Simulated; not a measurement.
Consider a 32-atom cell of (Ti,Al)(N,C) started in the rock salt structure, site fractions Ti 0.500, Al 0.500, N 0.250, C 0.750, short-range order in the first shell -0.08 on the metal sites and -0.06 on the N/C sites (0 is random, a negative value favours unlike neighbours), space group P1 at the end. Its start:

```yaml
crystal:
  lattice:
    - [4.29427, -4.29157, -4.29318]
    - [4.29485, 4.29223, 4.29310]
    - [4.29419, -4.29139, 4.29292]
  atoms:
    - { symbol: Al, position: [0.74952, 0.00278, 0.75168] }
    - { symbol: Al, position: [0.74392, 0.25051, 0.00247] }
    - { symbol: Ti, position: [0.50700, 0.00018, 0.49888] }
    - { symbol: Ti, position: [0.75013, 0.50066, 0.25682] }
    - { symbol: Al, position: [0.49379, 0.24041, 0.75586] }
    - { symbol: Al, position: [0.75094, 0.74982, 0.50289] }
    - { symbol: Ti, position: [0.23860, 0.99677, 0.26014] }
    - { symbol: Ti, position: [0.50739, 0.50170, 0.99216] }
    - { symbol: Al, position: [0.25094, 0.24633, 0.49776] }
    - { symbol: Ti, position: [0.49648, 0.74606, 0.25201] }
    - { symbol: Ti, position: [0.25028, 0.49549, 0.74502] }
    - { symbol: Ti, position: [0.99347, 0.00299, 0.00163] }
    - { symbol: Al, position: [0.00216, 0.25734, 0.24355] }
    - { symbol: Ti, position: [0.25097, 0.74768, 0.00341] }
    - { symbol: Al, position: [0.99793, 0.49773, 0.50285] }
    - { symbol: Al, position: [0.00509, 0.74932, 0.75560] }
    - { symbol: C, position: [0.74819, 0.49610, 0.75545] }
    - { symbol: C, position: [0.75170, 0.74930, 0.99999] }
    - { symbol: C, position: [0.49855, 0.49775, 0.49862] }
    - { symbol: C, position: [0.74880, 0.00426, 0.24606] }
    - { symbol: C, position: [0.49823, 0.75117, 0.75059] }
    - { symbol: C, position: [0.74741, 0.24976, 0.49859] }
    - { symbol: C, position: [0.25188, 0.50320, 0.24579] }
    - { symbol: N, position: [0.49971, 0.00118, 0.99414] }
    - { symbol: C, position: [0.25169, 0.75340, 0.49969] }
    - { symbol: N, position: [0.50312, 0.24978, 0.24647] }
    - { symbol: N, position: [0.25229, 0.00146, 0.74649] }
    - { symbol: N, position: [0.00094, 0.50431, 0.99895] }
    - { symbol: C, position: [0.00204, 0.75163, 0.24697] }
    - { symbol: C, position: [0.25148, 0.24957, 0.99889] }
    - { symbol: C, position: [0.00547, 0.00159, 0.49791] }
    - { symbol: C, position: [0.99989, 0.24979, 0.75267] }
```

Calculation: PBE (plane waves to 420 eV, PAW). Scalar-relativistic, without spin–orbit coupling; the runs are not spin-polarised. Its k-point mesh 5×5×5, Fermi–Dirac width 0.05 eV.

Question: Predict the alloy's volume and bond lengths.

Answer: 
- volume per atom: 9.80 Å³
- Al–C bonds: 2.148 Å on average, from 2.093 to 2.196 (37)
- C–Ti bonds: 2.129 Å on average, from 2.048 to 2.169 (35)
- N–Ti bonds: 2.158 Å on average, from 2.117 to 2.265 (13)
- Al–N bonds: 2.130 Å on average, from 2.087 to 2.163 (11)
- structure type: still rock salt, slightly distorted, with six neighbours per atom
